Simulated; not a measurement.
## Lattice thermal conductivity of some alkali halides: functionals against measurement

Computed: three-phonon plus isotope scattering at 300 K, which omits the four-phonon, boundary and defect scattering of a real crystal, at each functional's own static relaxed lattice, so without thermal expansion; plane waves, PAW, no spin-orbit coupling. Unit: W/(m K).

```tsv
crystal	LDA	PBE	measured
KCl in the rock salt structure	12.3	7.57	7.10
NaCl (rock salt, Fm-3m)	10.9	7.46	7.10
rock salt KBr	4.82	2.58	3.40
RbCl in the rock salt structure	4.26	1.83	2.80
NaI in the rock salt structure	4.16	1.57	1.80
```

Q: What are the mean and median signed errors and the mean absolute error of each functional over these crystals, which is its worst case, and is the sign systematic?

A: LDA: mean +70 %, median +54 %, mean absolute 70 %, worst NaI (+131 %), too high in 5 of 5. PBE: mean -12 %, median -13 %, mean absolute 17 %, worst RbCl (-35 %), too high in 2 of 5. The smallest mean absolute error in this sample is PBE's. These misses include whatever the missing thermal expansion, the vibrational approximation and the meshes add; that part was not separated from the functional's.

How the rows were picked: 5 drawn at random from 5 crystals of this class, out of a list of well-known materials fixed without regard to these values, that have a measured value near 300 K, finished at all these levels with no failed check and kept their space group (2 more lack a level or, for metals, share no mesh). Not counted are runs whose study broke down (unstable modes, extrapolation, over 7 % swelling), metals on 2×2×2 phonon meshes and crystals kept out of this collection; none was dropped for the size of its miss. The first recommended value of the table was taken, not the nearest; crystal-database cells and sources from 2025 on were not used.

Measured values: Cormac Toher, Corey Oses, Jose J. Plata et al., Physical Review Materials (2017), arXiv:1611.05714.

The PAW data sets were generated under PBE and serve the other functionals too.
